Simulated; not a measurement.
A calculation on cubic perovskite RbZnF₃ returned lattice constant a 4.107 Å, bulk modulus 83.3 GPa, cohesive energy 3.79 eV/atom.

For reference: lattice constant a 4.122 Å (measured, temperature not stated, not corrected to a static lattice; as tabulated in Moreira and Dias (2007), arXiv:cond-mat/0703451).

**Question.** Which level of theory produced these numbers?
A) PBE
B) PBE0
C) LDA
D) r²SCAN

**Answer.** D, r²SCAN

The others give: PBE0 4.135 Å, 76.0 GPa, 3.53 eV/atom; PBE 4.188 Å, 67.9 GPa, 3.59 eV/atom; LDA 4.027 Å, 94.9 GPa, 4.34 eV/atom.

Unless a cell is named, each level is at its own relaxed cell (LDA 13.07, PBE 14.69, PBE0 14.14, r²SCAN 13.85 Å³/atom).

The program's density-functional and Hartree–Fock values are scalar-relativistic unless marked +SOC, with PAW data made under PBE.
